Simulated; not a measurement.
Take InAs in the zinc blende structure (space group F-43m, No. 216; a = 6.1096 Å) as the base. Axes: x, y, z lie along the cube axes.

Structures relaxed with DFT with r2SCAN, PAW potentials and a 500 eV plane-wave cutoff, spin-orbit coupling left out.

Base:

Simulated powder pattern, Cu Kα1, λ = 1.54056 Å (kinematic, ideal powder, no thermal factors, no anomalous dispersion; the 14 strongest lines at most, above 2 %, up to 2θ = 90°):

| 2θ (°) | I/Imax (%) | hkl |
|---|---|---|
| 25.23 | 100 | (111) |
| 29.21 | 4.1 | (200) |
| 41.78 | 74 | (220) |
| 49.44 | 47 | (311) |
| 60.57 | 12 | (400) |
| 66.67 | 19 | (331) |
| 76.29 | 24 | (422) |
| 81.86 | 14 | (511) |

One thing is altered: the cell is stretched by 3.00 % along z with no lateral relaxation; the atoms relax in the strained cell.

After the change:

Simulated powder pattern, Cu Kα1, λ = 1.54056 Å (kinematic, ideal powder, no thermal factors, no anomalous dispersion; the 14 strongest lines at most, above 2 %, up to 2θ = 90°):

```json
[
 {"2θ (°)": "24.98", "d (Å)": "3.562", "I/Imax (%)": "100", "hkl": "(111)"},
 {"2θ (°)": "41.15", "d (Å)": "2.192", "I/Imax (%)": "50", "hkl": "(220)"},
 {"2θ (°)": "41.78", "d (Å)": "2.160", "I/Imax (%)": "24", "hkl": "(202)"},
 {"2θ (°)": "48.19", "d (Å)": "1.887", "I/Imax (%)": "16", "hkl": "(131)"},
 {"2θ (°)": "49.30", "d (Å)": "1.847", "I/Imax (%)": "31", "hkl": "(311)"},
 {"2θ (°)": "58.63", "d (Å)": "1.573", "I/Imax (%)": "4.3", "hkl": "(040)"},
 {"2θ (°)": "60.57", "d (Å)": "1.527", "I/Imax (%)": "7.8", "hkl": "(400)"},
 {"2θ (°)": "65.64", "d (Å)": "1.421", "I/Imax (%)": "13", "hkl": "(331)"},
 {"2θ (°)": "66.56", "d (Å)": "1.404", "I/Imax (%)": "6.1", "hkl": "(313)"},
 {"2θ (°)": "74.56", "d (Å)": "1.272", "I/Imax (%)": "8.4", "hkl": "(242)"},
 {"2θ (°)": "75.86", "d (Å)": "1.253", "I/Imax (%)": "16", "hkl": "(422)"},
 {"2θ (°)": "79.21", "d (Å)": "1.208", "I/Imax (%)": "3.7", "hkl": "(151)"},
 {"2θ (°)": "81.75", "d (Å)": "1.177", "I/Imax (%)": "6.8", "hkl": "(511)"},
 {"2θ (°)": "89.32", "d (Å)": "1.096", "I/Imax (%)": "5.4", "hkl": "(440)"}
]
```

The indices refer to the base's conventional cell; in the pattern after the change they are written in the order x, z, y, so the second index belongs to the stretched axis; one index is shown for lines that coincide. The space group is now I-4m2 (No. 119).

No phonon test of stability was made. All final runs are without spin polarisation.
